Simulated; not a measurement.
A set of related cells and their density of states at the Fermi level.

Cell A: Sc (P6₃/mmc, double hcp; a hypothetical stacking, as the metal is plain hcp at ambient conditions), 4 atoms in the cell, k-point mesh 24×24×6 on the run's own vectors.
```yaml
crystal:
  lattice:
    - [3.29522, 0.00000, 0.00000]
    - [-1.64761, 2.85374, 0.00000]
    - [0.00000, 0.00000, 10.51755]
  atoms:
    - { symbol: Sc, position: [0.00000, 0.00000, 0.00000] }
    - { symbol: Sc, position: [0.00000, 0.00000, 0.50000] }
    - { symbol: Sc, position: [0.33333, 0.66667, 0.25000] }
    - { symbol: Sc, position: [0.66667, 0.33333, 0.75000] }
```

Cell B: Y (P6₃/mmc, double hcp; also hypothetical, as the metal is plain hcp at ambient conditions), 4 atoms in the cell, k-point mesh 24×24×6 on the run's own vectors.
```cif
data_Y4
_chemical_formula_sum 'Y4'
_space_group_name_H-M_alt 'P63/mmc'
_space_group_IT_number 194
_space_group_name_Hall '-P 6c 2c'
_cell_length_a 3.60667
_cell_length_b 3.60667
_cell_length_c 11.58363
_cell_angle_alpha 90.000
_cell_angle_beta 90.000
_cell_angle_gamma 120.000
loop_
_atom_site_label
_atom_site_type_symbol
_atom_site_symmetry_multiplicity
_atom_site_Wyckoff_symbol
_atom_site_fract_x
_atom_site_fract_y
_atom_site_fract_z
_atom_site_occupancy
Y1 Y 2 a 0.00000 0.00000 0.00000 1
Y2 Y 2 c 0.33333 0.66667 0.25000 1
```

Cell C: La (P6₃/mmc, double hcp, as in the real metal at ambient conditions), 4 atoms in the cell, k-point mesh 18×18×6 on the run's own vectors.
```
La
1.0
    3.76942     0.00000     0.00000
   -1.88471     3.26442     0.00000
    0.00000     0.00000    12.11335
La
4
Direct
  0.00000   0.00000   0.00000
  0.00000   0.00000   0.50000
  0.33333   0.66667   0.25000
  0.66667   0.33333   0.75000
```

All numbers come from an electronic-structure code, plane waves with PAW, the program's default PAW set, cutoff 420 eV, 500 eV for r2SCAN. The structures are at rest with PBE; other levels are single points on them. Neutral cells; Fermi-Dirac smearing of at most 0.10 eV in the solids, energies taken to zero width. The lattices are those relaxed with PBE, so at other levels the solids can be strained, which adds to the spread. Spin-orbit coupling is left out. A dispersion term ran beside these levels; it doesn't touch the electrons. Both spins, broadened by a Gaussian of 0.2 eV on the run's mesh.

Problem. What does PBE give for the density of states at the Fermi level of each cell (states/eV per atom)?

Solution. 
```
cell  PBE
----  ---
A     1.9
B     1.7
C     1.7
```

With PBE the value is lowest for B and C and highest for A.

Problem. Does the picture change with the functional?

Solution. 
```
system  r2SCAN
------  ------
A          1.8
B          1.6
C          1.5
```

With r2SCAN the value is lowest for C and highest for A.
